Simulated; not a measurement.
Consider a 32-atom cell of (Al,Ga)N started in the wurtzite structure, site fractions Al 0.625, Ga 0.375, short-range order +0.29 among the nearest mixed sites (0 is random, a negative value favours unlike neighbours), space group Pm at the end. Its start:

```
CELL_PARAMETERS angstrom
      6.32455     0.00011    -0.00009
     -3.16219     5.47707     0.00000
     -0.00015    -0.00009    10.19361
ATOMIC_POSITIONS crystal
  Al 0.16696 0.33348 0.99593
  Al 0.16717 0.33358 0.50264
  Al 0.16696 0.83348 0.99593
  Al 0.16717 0.83358 0.50264
  Al 0.66639 0.33319 0.99529
  Ga 0.66609 0.33304 0.50303
  Al 0.66639 0.83319 0.99529
  Ga 0.66609 0.83304 0.50303
  Ga 0.33308 0.16654 0.24883
  Al 0.33204 0.16602 0.75058
  Ga 0.33308 0.66654 0.24883
  Al 0.33204 0.66602 0.75058
  Ga 0.83350 0.16675 0.24755
  Al 0.83450 0.16725 0.75148
  Ga 0.83350 0.66675 0.24755
  Al 0.83450 0.66725 0.75148
  N  0.16730 0.33365 0.18199
  N  0.16657 0.33328 0.69038
  N  0.16730 0.83365 0.18199
  N  0.16657 0.83328 0.69038
  N  0.66620 0.33310 0.18175
  N  0.66656 0.33328 0.69615
  N  0.66620 0.83310 0.18175
  N  0.66656 0.83328 0.69615
  N  0.32628 0.16314 0.44287
  N  0.33258 0.16629 0.93700
  N  0.32628 0.66314 0.44287
  N  0.33258 0.66629 0.93700
  N  0.84075 0.17038 0.44065
  N  0.83404 0.16702 0.93788
  N  0.84075 0.67038 0.44065
  N  0.83404 0.66702 0.93788
```

The mixing enthalpy is taken against the end members in the wurtzite type, relaxed in the same cell and mesh.

Methods: PBE (plane waves to 420 eV, PAW); HSE06 (plane waves to 420 eV, PAW). Geometries and values that name no level are of the first. No spin–orbit coupling; PBE gaps are too small against experiment. Its k-point mesh 4×4×2, Fermi–Dirac width 0.01 eV. HSE06 ran on meshes of its own (3×3×2); its edges and gaps are taken over the mesh and over extra points off it, mostly where PBE has its edges.

```
end member  weight  volume per atom (Å³)  PBE gap (eV)
----------  ------  --------------------  ------------
AlN          0.625                 10.65          4.03
GaN          0.375                 11.76          1.71
```

### Question
Predict the alloy's volume, bond lengths, mixing enthalpy and gap.

### Answer
```
Item                                                                                                   Result
----------------------------------------------------------  -------------------------------------------------
volume per atom                                                                                      11.06 Å³
Al–N bonds                                                       1.914 Å on average, from 1.895 to 1.922 (40)
Ga–N bonds                                                       1.957 Å on average, from 1.945 to 1.989 (24)
mixing enthalpy per site of the mixed sublattice                                                       14 meV
departure of the mean lattice parameter from Vegard's line  under 0.15 %, inside the noise of the relaxations
PBE gap over the mesh and listed points off it                                                        2.90 eV
HSE06 gap (3×3×2 mesh)                                                                                4.19 eV
gap bowing from this cell (PBE)                                                                        1.1 eV
```
